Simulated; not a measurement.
Consider the energy change from cell B to cell A (O put in, in a slab cell with eight atoms a plane). Reaction: cell B + H2O2 (gas) → cell A + H2O (gas). The sign is products less reactants.

Cell A: a slab of Si (diamond, Fd-3m) cut along (110), 65 atoms, rectangular cell of 10.94 × 7.74 Å (84.6 Å²), symmetry P1 within 0.02 Å, 12.4 Å thick under 16 Å of vacuum, in-plane vectors held at the crystal's; planes from bottom to top: H8 | Si6Ge2 | Si7Ge | Si4Ge4 | Si6Ge2 | Si7Ge | Si6Ge2 | H8O, its two faces unlike (dipole correction applied); added, foreign or displaced atoms, above the top plane and below the bottom plane and within the planes: GeH bound through Ge to 3 Si at 2.39–2.41 Å; Ge6 bound through Ge to 2 Si at 2.38–2.41 Å; Ge3H2O bound through O to 1 Si at 1.64 Å; GeH bound through Ge to 3 Si at 2.38–2.40 Å; Ge bound to 4 Si at 2.40–2.42 Å; 12 times H bound to 1 Si at 1.50 Å; spin state with PBE: run without spin, k-point mesh 2×3×1.
```
CELL_PARAMETERS angstrom
     10.93941     0.00000     0.00000
      0.00000     7.73533     0.00000
      0.00000     0.00000    28.10665
ATOMIC_POSITIONS crystal
  Si 0.99670 0.62808 0.39518
  Ge 0.37500 0.12214 0.32550
  Si 0.24806 0.87091 0.32583
  Si 0.12278 0.87423 0.39393
  Ge 0.99585 0.12609 0.53523
  Ge 0.38286 0.62331 0.46568
  Ge 0.25054 0.37065 0.46599
  Si 0.12331 0.37748 0.53558
  Si 0.00001 0.62343 0.67223
  Ge 0.37358 0.12678 0.60351
  Si 0.25111 0.87031 0.60652
  Si 0.12231 0.87328 0.67364
  Si 0.99730 0.12035 0.39494
  Si 0.37428 0.62624 0.32659
  Si 0.25260 0.37745 0.32476
  Ge 0.12317 0.37415 0.39392
  Si 0.99859 0.62307 0.53380
  Si 0.38206 0.12456 0.46460
  Ge 0.25205 0.87723 0.46341
  Ge 0.12763 0.87176 0.53587
  Si 0.00102 0.12431 0.67273
  Si 0.37717 0.62439 0.60633
  Si 0.24705 0.38045 0.60401
  Si 0.12235 0.37431 0.67239
  Si 0.50268 0.62443 0.39418
  Ge 0.87235 0.12257 0.32464
  Si 0.74709 0.87068 0.32666
  Si 0.62650 0.87386 0.39614
  Si 0.50298 0.12370 0.53417
  Si 0.87644 0.62792 0.46477
  Ge 0.74862 0.37557 0.46414
  Si 0.62520 0.37449 0.53545
  Si 0.48095 0.59388 0.68052
  Si 0.87137 0.12144 0.60576
  Si 0.75016 0.86762 0.60517
  Ge 0.64486 0.91481 0.68041
  Si 0.50290 0.12421 0.39522
  Si 0.87234 0.62565 0.32664
  Si 0.74987 0.37755 0.32508
  Si 0.62491 0.37473 0.39320
  Si 0.50282 0.62508 0.53750
  Si 0.87390 0.12074 0.46393
  Si 0.74908 0.87302 0.46582
  Si 0.62698 0.87396 0.53599
  Ge 0.50301 0.14958 0.67412
  Si 0.87769 0.62199 0.60310
  Si 0.75235 0.37474 0.60316
  Si 0.63426 0.39134 0.67199
  H  0.45881 0.11857 0.28094
  H  0.17013 0.86911 0.28178
  H  0.91615 0.62294 0.71461
  H  0.19979 0.87267 0.71782
  H  0.45445 0.62979 0.28311
  H  0.17400 0.37928 0.28089
  H  0.92451 0.12730 0.71712
  H  0.20023 0.37177 0.71635
  H  0.95724 0.11985 0.28042
  H  0.66267 0.86719 0.28447
  H  0.38647 0.51975 0.71336
  H  0.74226 0.93762 0.71993
  H  0.95440 0.62827 0.28371
  H  0.67008 0.38107 0.28154
  H  0.42352 0.14801 0.71970
  H  0.71438 0.38395 0.71541
  O  0.53672 0.76435 0.70763
```

Cell B: a slab of Si (diamond, Fd-3m) cut along (110), 64 atoms, rectangular cell of 10.94 × 7.74 Å (84.6 Å²), symmetry P1 within 0.02 Å, 12.4 Å thick under 16 Å of vacuum, in-plane vectors held at the crystal's; planes from bottom to top: H8 | Si6Ge2 | Si7Ge | Si4Ge4 | Si6Ge2 | Si7Ge | Si6Ge2 | H8; added, foreign or displaced atoms, above the top plane and below the bottom plane and within the planes: GeH bound through Ge to 3 Si at 2.39–2.41 Å; Ge6 bound through Ge to 2 Si at 2.39–2.40 Å; Ge3H2 bound through Ge to 1 Si at 2.37 Å; GeH bound through Ge to 3 Si at 2.38–2.40 Å; Ge bound to 4 Si at 2.40–2.42 Å; 12 times H bound to 1 Si at 1.50 Å; spin state with PBE: run without spin, k-point mesh 2×3×1.
```
CELL_PARAMETERS angstrom
     10.93941     0.00000     0.00000
      0.00000     7.73533     0.00000
      0.00000     0.00000    28.10665
ATOMIC_POSITIONS crystal
  Si 0.99666 0.62856 0.39554
  Ge 0.37473 0.12288 0.32581
  Si 0.24779 0.87166 0.32604
  Si 0.12250 0.87498 0.39415
  Ge 0.99574 0.12837 0.53530
  Ge 0.38276 0.62477 0.46528
  Ge 0.25065 0.37205 0.46605
  Si 0.12401 0.37848 0.53577
  Si 0.99941 0.62460 0.67238
  Ge 0.37481 0.12569 0.60468
  Si 0.25059 0.87098 0.60636
  Si 0.12235 0.87373 0.67364
  Si 0.99724 0.12134 0.39499
  Si 0.37407 0.62701 0.32639
  Si 0.25246 0.37819 0.32478
  Ge 0.12326 0.37491 0.39398
  Si 0.99713 0.62226 0.53461
  Si 0.38135 0.12520 0.46517
  Ge 0.25097 0.87793 0.46386
  Ge 0.12562 0.87188 0.53622
  Si 0.00153 0.12541 0.67315
  Si 0.37578 0.62418 0.60497
  Si 0.24762 0.37898 0.60438
  Si 0.12297 0.37630 0.67277
  Si 0.50267 0.62555 0.39389
  Ge 0.87234 0.12379 0.32469
  Si 0.74721 0.87177 0.32641
  Si 0.62644 0.87499 0.39581
  Si 0.50270 0.12392 0.53466
  Si 0.87634 0.62810 0.46513
  Ge 0.74827 0.37603 0.46479
  Si 0.62503 0.37462 0.53631
  Si 0.49849 0.62120 0.67391
  Si 0.87226 0.12596 0.60601
  Si 0.75170 0.87444 0.60428
  Ge 0.62711 0.86936 0.67478
  Si 0.50217 0.12478 0.39567
  Si 0.87201 0.62620 0.32706
  Si 0.74931 0.37823 0.32570
  Si 0.62433 0.37524 0.39384
  Si 0.50347 0.62612 0.53681
  Si 0.87389 0.12170 0.46396
  Si 0.74930 0.87378 0.46532
  Si 0.62798 0.87539 0.53538
  Ge 0.50277 0.12912 0.67659
  Si 0.87474 0.62388 0.60378
  Si 0.74881 0.37551 0.60529
  Si 0.62701 0.38078 0.67451
  H  0.45928 0.11875 0.28145
  H  0.16960 0.87044 0.28205
  H  0.91750 0.62360 0.71536
  H  0.19982 0.87260 0.71786
  H  0.45374 0.63097 0.28277
  H  0.17364 0.37954 0.28097
  H  0.92323 0.12628 0.71715
  H  0.20320 0.37745 0.71623
  H  0.95695 0.12255 0.28038
  H  0.66371 0.86789 0.28394
  H  0.41783 0.62075 0.71721
  H  0.71214 0.86313 0.71897
  H  0.95422 0.62736 0.28415
  H  0.66912 0.38204 0.28227
  H  0.41858 0.12901 0.72104
  H  0.70913 0.38688 0.71736
```

Reference: an isolated H2O molecule (singlet) in a box of 11 × 13 × 13 Å.

Reference: an isolated H2O2 molecule (singlet) in a box of 13 × 11 × 13 Å.

Computed with an electronic-structure code (plane waves, PAW), its PAW set soft_1, cutoff 420 eV, 500 eV for r2SCAN. The structures are at rest with PBE, within the held lattices; other levels are single points on them. HSE06 runs on coarser k-point meshes, mended by the PBE difference between the two meshes. Neutral cells; Fermi-Dirac smearing of at most 0.05 eV in the solids, energies taken to zero width. The lattices are those relaxed with PBE, so at other levels the solids can be strained, which adds to the spread. Larger cells are relaxed from a start prepared with the learned potential CHGNet, on a coarser mesh till forces fall under 0.03 eV/Å, which some starts already meet. A dispersion term (D3(BJ), or D4 for r2SCAN) was computed beside these levels and is taken off wherever the name lacks it. Space groups of crystals are read within 0.01 Å. Nuclei at rest; no vibrational terms. Cells are local rest points, mostly with their start's symmetry. Values are for these cell sizes.

Question: Estimate the value that r2SCAN returns for this input.

Answer: -3.68 eV, for cell B + H2O2 (gas) → cell A + H2O (gas).

Question: What do the other levels give, and how wide is the spread?

Answer: 
```
Method  value (eV)  less r2SCAN
------  ----------  -----------
PBE          -3.39         0.29
HSE06        -3.53         0.15
```

The levels shown span 0.29 eV, from r2SCAN (-3.68) to PBE (-3.39).

The program is a first-principles code.
